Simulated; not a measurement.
A bare Al wire along [110], 7 atoms a period, relaxed period 2.601 Å, atoms relaxed at each strain.

```tsv
strain	energy (meV a period)	axial force (nN)
-0.015	+22.7	-1.98
+0.015	+19.0	+1.50
```

All values below come from PBE (plane waves to 420 eV, PAW). Mesh 1×1×22. No spin polarisation. It repeats along c; a and b span vacuum. An idealised model, cut from the bulk lattice. It keeps the symmetry and period of its start, so it need not be a minimum against all distortions. Buckling under compression is shut out by symmetry and the short period. Energies are free energies at a Fermi–Dirac width of 0.05 eV, from the unstrained cell.

Largest distance between nuclei across the axis 5.5 Å.

Q: Work out the axial stiffness dF/dε in two ways, and what it means for a modulus.

A: From the forces: (+1.50 − (-1.98))/0.030 = 116 nN. From the energies: (E₊ + E₋)/(ε² c) = 0.0417 eV/(0.015² × 2.601 Å) = 71.3 eV/Å = 114 nN. The two agree to within 2 %. A modulus needs an area, which is a convention at this size: a disc as wide as the nuclei (5.5 Å) gives 488 GPa, one 2.5 Å wider 231 GPa.
